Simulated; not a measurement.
## Unnamed-code run on Mn₃Si (Fm-3m, 4 atoms in the cell): self-consistent single point

Method of the run: LDA (PW92), default PAW files made with PBE (plane waves; the unnamed code).

The input file:

Unnamed-code input:
```yaml
crystal:
  lattice:
    - [0.000000, 2.830386, 2.830386]
    - [2.830386, 0.000000, 2.830386]
    - [2.830386, 2.830386, 0.000000]
  atoms:
    - { symbol: Mn, position: [0.250000, 0.250000, 0.250000], spin: 4.0 }
    - { symbol: Mn, position: [0.750000, 0.750000, 0.750000], spin: 4.0 }
    - { symbol: Mn, position: [0.500000, 0.500000, 0.500000], spin: 4.0 }
    - { symbol: Si, position: [0.000000, 0.000000, 0.000000] }
basis:
  ecutwfc: 420.0
kpoints:
  mp_grid:
    grid: [10, 10, 10]
hamiltonian:
  xc: lda
  pseudopotentials:
    kind: paw
magnetization:
  spin_polarized: true
scf:
  occupations:
    method: gaussian
    width: 0.1
output:
  forces: true
  eigenvalues: true
  stress: true
```

Output, abridged:

```
WARN dft: RAYON_NUM_THREADS=1 ignored (pool sized by the plan → 1); use --threads N
Pseudopotentials: kind: paw
Pseudopotential: Mn, paw, valence charge 15
Pseudopotential: Si, paw, valence charge 4
Crystal: 4 atoms, lattice volume = 45.349 Å³
Basis set: ecut = 420 eV, 893 PW (Γ)
Bands: 37, of which v1, the nominal top of the filled ones, is band 25 counted from 1 (24 counted from 0)
Symmetry: 48 space group operations
Space group: Fm-3m (ITA 225), of the structure as read, at distance tolerance 3.6e-5 Å
Magnetic group: BNS 225.116 (UNI 1618), of the structure as read, at distance tolerance 3.6e-5 Å
k-points: 47 of 1000
PAW frozen core: Mn, regenerated for the run's functional, and the local potential with it
PAW frozen core: Si, regenerated for the run's functional, and the local potential with it
Initial density: superposition of atomic densities (chi_scale 0.1, normalization cell)
Starting moments: Σ|m| = 12 μB on 3 of 4 sites
Initial wavefunctions: pseudopotential atomic-orbital guess
Eigensolver: davidson
Functional: x = slater, c = lda
SCF iter   1: F=—  HF=-12139.585671 eV  |F-HF|=—  |Δ(HF+E_count)|=         —  Δρ=3.60e-1 (↑3.60e-1 ↓2.25e-1)  dr2=7.69e0  dr2_m=3.50e1  M=2.273 μB ∫|m|=2.342 μB  β_m=0.30  ethr=3.10e-3  ⟨swp⟩=5.5  Hψ=12461  notcnv=0
Mixer restart at iter 1: flushing history
all-band conjugate gradients solve this SCF's bands
preconditioner: auto → Kerker (q_TF=auto, 2.764 Å⁻¹)
spin=Collinear: Kerker preconditioning applied to the charge; magnetization (m = ρ↑ − ρ↓) channel mixes plain (no charge-response kernel on spin).
SCF iter   2: F=—  HF=-12133.125747 eV  |F-HF|=—  |Δ(HF+E_count)|=    6.46e0  Δρ=2.10e-1 (↑2.10e-1 ↓1.82e-1)  dr2=6.44e-1  dr2_m=1.58e1  M=2.514 μB ∫|m|=2.598 μB  β_m=0.56  ethr=3.10e-3  ⟨swp⟩=3.3  Hψ=7067  notcnv=0  defer=375
SCF iter   3: F=—  HF=-12133.729267 eV  |F-HF|=—  |Δ(HF+E_count)|=   6.04e-1  Δρ=6.37e-2 (↑6.37e-2 ↓4.37e-2)  dr2=1.91e-1  dr2_m=1.17e0  M=2.198 μB ∫|m|=2.256 μB  β_m=0.60  ethr=1.31e-3  ⟨swp⟩=3.0  Hψ=6518  notcnv=0  defer=375
SCF iter   4: F=—  HF=-12133.801714 eV  |F-HF|=—  |Δ(HF+E_count)|=   7.24e-2  Δρ=4.79e-2 (↑3.24e-2 ↓4.79e-2)  dr2=2.28e-1  dr2_m=6.53e-1  M=1.457 μB ∫|m|=2.656 μB  β_m=0.80  ethr=3.89e-4  ⟨swp⟩=2.4  Hψ=6517  notcnv=0  defer=375
SCF iter   5: F=—  HF=-12133.661342 eV  |F-HF|=—  |Δ(HF+E_count)|=   1.40e-1  Δρ=2.28e-2 (↑2.28e-2 ↓1.65e-2)  dr2=2.10e-2  dr2_m=1.57e-1  M=1.139 μB ∫|m|=3.460 μB  β_m=0.90  ethr=3.89e-4  ⟨swp⟩=2.3  Hψ=5330  notcnv=0  defer=376
SCF iter   6: F=—  HF=-12133.720423 eV  |F-HF|=—  |Δ(HF+E_count)|=   5.91e-2  Δρ=2.04e-2 (↑2.04e-2 ↓1.25e-2)  dr2=1.93e-1  dr2_m=6.11e-2  M=1.112 μB ∫|m|=3.273 μB  β_m=0.68  ethr=4.29e-5  ⟨swp⟩=2.6  Hψ=7157  notcnv=0  defer=365
SCF iter   7: F=—  HF=-12133.698394 eV  |F-HF|=—  |Δ(HF+E_count)|=   2.20e-2  Δρ=1.56e-2 (↑1.51e-2 ↓1.56e-2)  dr2=1.10e-3  dr2_m=9.74e-2  M=1.142 μB ∫|m|=3.447 μB  β_m=0.66  ethr=4.29e-5  ⟨swp⟩=2.3  Hψ=6774  notcnv=0  defer=364
   [... 2 lines left out ...]
SCF iter  10: F=—  HF=-12133.687220 eV  |F-HF|=—  |Δ(HF+E_count)|=   1.16e-4  Δρ=3.27e-4 (↑3.27e-4 ↓3.09e-4)  dr2=1.41e-5  dr2_m=3.88e-5  M=1.085 μB ∫|m|=3.639 μB  β_m=0.95  ethr=1.87e-7  ⟨swp⟩=2.0  Hψ=5013  notcnv=0  defer=360
SCF iter  11: F=—  HF=-12133.687214 eV  |F-HF|=—  |Δ(HF+E_count)|=   6.21e-6  Δρ=5.52e-5 (↑5.52e-5 ↓3.33e-5)  dr2=4.51e-7  dr2_m=7.63e-7  M=1.086 μB ∫|m|=3.636 μB  β_m=0.98  ethr=2.88e-8  ⟨swp⟩=2.3  Hψ=4649  notcnv=0  defer=360
SCF iter  12: F=—  HF=-12133.687214 eV  |F-HF|=—  |Δ(HF+E_count)|=   2.35e-7  Δρ=5.03e-5 (↑5.03e-5 ↓6.81e-6)  dr2=9.59e-7  dr2_m=3.17e-7  M=1.086 μB ∫|m|=3.636 μB  β_m=0.99  ethr=9.20e-10  ⟨swp⟩=1.4  Hψ=3971  notcnv=0  defer=360
SCF iter  13: F=—  HF=-12133.687214 eV  |F-HF|=—  |Δ(HF+E_count)|=   1.08e-7  Δρ=6.94e-6 (↑6.94e-6 ↓2.55e-6)  dr2=1.89e-8  dr2_m=3.37e-9  M=1.086 μB ∫|m|=3.637 μB  β_m=0.94  ethr=9.20e-10  ⟨swp⟩=2.3  Hψ=4805  notcnv=0  defer=360
SCF iter  14: F=—  HF=-12133.687214 eV  |F-HF|=—  |Δ(HF+E_count)|=   4.63e-9  Δρ=8.30e-6 (↑8.30e-6 ↓2.86e-6)  dr2=3.03e-8  dr2_m=7.87e-9  M=1.086 μB ∫|m|=3.636 μB  β_m=0.94  ethr=3.86e-11  ⟨swp⟩=2.0  Hψ=5374  notcnv=0  defer=360
SCF iter  15: F=-12133.687214 eV  HF=-12133.687214 eV  |F-HF|=9.13e-8  |Δ(HF+E_count)|=   4.37e-9  Δρ=7.88e-6 (↑7.88e-6 ↓6.18e-6)  dr2=9.79e-8  dr2_m=7.96e-10  M=1.086 μB ∫|m|=3.636 μB  ethr=3.86e-11  ⟨swp⟩=7.2  Hψ=13879  notcnv=0
SCF 1 converged in 15 iterations: F = -12133.687214 eV  dr2 = 9.79e-8
WARN: the starting moments were not kept: 2 of 3 ended reversed and 1 kept their direction, counting a site from 0.1 μB …
SCF converged after 15 iterations
Magnetization: 1.0858 μB (25.0429 up, 23.9571 down)
Absolute magnetization: 3.6365 μB (∫|ρ↑−ρ↓|, with the PAW one-centre terms)
Spin contamination: 1.0035 ħ² per cell (⟨S²⟩ above its minimum at these occupations)
Per-site moments (μB) at R_I (Å): [(-0.5995659968205904, 1.0111142986377766), (-0.59956599682059, 1.0111142986377761), (2.2042644317282685, 1.0111142986377761), (0.03016116493818464, 1.0111142986377764)]
Free energy (F): -12133.687214 eV
Harris-Foulkes:  -12133.687214 eV  (|F-HF|=9.13e-8)
Internal energy: -12133.665832 eV  (E = F + TS)
E sigma→0 (E₀):  -12133.676523 eV
Entropy (-TS):   -0.021382 eV (-5.346 meV/atom)
Fermi energy:    17.489945 eV
--- Per-component energies (eV) ---
  E_band       = -539.460105
  E_kinetic    = 971.507778
  E_local      = -5658.347211  (includes V_loc(G=0)·N_el)
  E_nonlocal   = 755.502287
  E_hartree    = 2388.820150
  E_xc         = -400.931072
  E_vxc        = -492.756319  (∫ρ·V_xc dr)
  E_paw        = -4209.173377  (= ΣΔE_a)
  E_vpaw       = -893.007213  (= ΣTr[D̂ρ^β])
  E_aug_tail   = -0.000024  (compensation charges beyond the density's cutoff)
  E_ewald      = -5982.280552
  E_core_change = 1.236190  (= ΣΔE_core)
  E_smearing   = -0.021382  (= −TS)
  E_closure    = 0.000000  (closes the sum)
  Σ components = -12133.687214   (vs F -12133.687214, Δ=0.00e0)
--- Forces (eV/Å), atoms counted from 1 ---
  atom   1  Mn    -0.00000000    -0.00000000    -0.00000000
   [... zero for the other atoms too ...]
  max |Σ_I F_I| component: 3.01e-17 eV/Å
--- Stress (GPa, compression-positive) ---
      -18.482020      -0.000000       0.000000
        0.000000     -18.482020       0.000000
       -0.000000       0.000000     -18.482020
  P = ⅓ Tr σ = -18.4820 GPa (-184.820 kbar)
  The stress holds the Pulay correction. Without it, at fixed plane waves, as pw.x and ABINIT print it: P = -18.5530 GPa
--- Band table (eV; the first three rows and the last of 94) ---
  k-point 0 ↑: bands = ["-62.1399", "-60.3970", "-60.3688", "-31.2663", "-31.2663", "-31.2663", "-29.5986", "-29.5986", "-29.5986", "-29.4861", "-29.4861", "-29.4861", "6.3718", "13.5827", "13.5827", "13.7501", "13.7501", "13.7501", "14.9327", [...]
  k-point 1 ↑: bands = ["-62.1396", "-60.3965", "-60.3696", "-31.2670", "-31.2670", "-31.2664", "-29.5956", "-29.5956", "-29.5937", "-29.4917", "-29.4884", "-29.4884", "6.5089", "13.3846", "13.3846", "13.5730", "14.0642", "14.0642", "14.8855", [...]
  k-point 2 ↑: bands = ["-62.1389", "-60.3950", "-60.3719", "-31.2690", "-31.2690", "-31.2666", "-29.5871", "-29.5871", "-29.5809", "-29.5062", "-29.4951", "-29.4951", "6.9059", "13.0752", "13.2348", "13.2348", "14.5162", "14.5162", "14.7420", [...]
  k-point 46 ↓: bands = ["-61.0156", "-61.0123", "-59.7450", "-30.2703", "-30.2267", "-30.2100", "-30.1612", "-30.1012", "-30.0979", "-28.9176", "-28.9030", "-28.8881", "9.1073", "12.0380", "12.6799", "13.6248", "14.5129", "15.3693", "15.4149", [...]
```

The run converged in 15 iterations.

The starting cell comes from a database of computed structures (which also holds hypothetical and non-ambient phases and stackings), without a prior relaxation at this level. Its lattice was rescaled by up to half a per cent. The magnetic order is the one reached from the typed start; others were not searched systematically. The start was ferromagnetic, but two of the three Mn moments reversed, so the result is a ferrimagnetic state. With a pressure of about -18 GPa the cell is away from its equilibrium volume at this level. The unnamed code's pressure includes its estimate of the finite-basis (Pulay) stress.
